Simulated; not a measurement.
Thermal properties of FeCo in the CsCl type structure at 300 K from quasi-harmonic lattice dynamics (plane waves, PAW), for several functionals and conditions. The first row is the reference, at zero pressure. Ferromagnetic order is imposed and kept at all temperatures. The cell was generated from a structure type, relaxed within its symmetry, and need not be the phase found at ambient conditions. The run noted for some of its cells that the electronic state was not tested for a lower one.

```csv
run,q mesh / k mesh,V (Å³/atom),α_L (10⁻⁶/K),bulk modulus B_T (GPa),γ,C_P (J/mol/K)
PBEsol,3×3×3 / 12×12×12,11.10,8.3,217,1.56,46.9
LDA (phonon mesh 4×4×4),4×4×4 / 12×12×12,10.65,6.0,219,1.08,46.9
PBE,3×3×3 / 12×12×12,11.62,(withheld),(withheld),1.61,47.4
"PBEsol, pressure 5 GPa",4×4×4 / 12×12×12,10.86,7.2,238,1.45,46.5
```

**Question.** Fill in the missing entries.

**Answer.** 
- PBE, α_L (10⁻⁶/K): 9.3
- PBE, bulk modulus B_T (GPa): 192

Whether this phase is the stable one at each condition was not tested. The runs of FeCo (LDA), FeCo (PBE), FeCo (PBEsol) noted for some cells that the electronic state was not tested for a lower one; how far this moves their values was not measured.

The PAW data sets were generated under PBE and serve the other functionals too.

The program is a quantum-chemistry and plane-wave code.
